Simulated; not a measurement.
The parent structure is SnTe in the rock salt structure (space group Fm-3m, No. 225; a = 6.3712 Å).

The values are results of an electronic-structure code, r2SCAN, PAW, cutoff 500 eV, no spin-orbit coupling, earlier PAW set, not measurements.

Before the change:

| Property | Value |
|---|---|
| Band gap | 0.13 eV |
| Density | 6.33 g/cm³ |

The change: cell and atoms relaxed at a pressure of 9 GPa.

Question: Estimate the effect on the band gap.

Answer: The band gap nearly closes, from 0.13 eV to about 0.01 eV.

Question: What does the calculation give for the density after the change?

Answer: The density goes up by 1.008 g/cm³ to 7.33 g/cm³.

The closing of the gap holds for the calculation without spin-orbit coupling. In real rock salt SnTe, spin-orbit coupling helps to invert the band edges at L, and pressure then tends to widen the inverted gap there instead of closing it. Load acts through the strain it causes; cell and atoms are relaxed under it. Whether these cells are dynamically stable was not tested. No other phases were tried under pressure. The final runs are not spin-polarised. A zero or small gap of SnTe can be the functional's error rather than a property of the material.
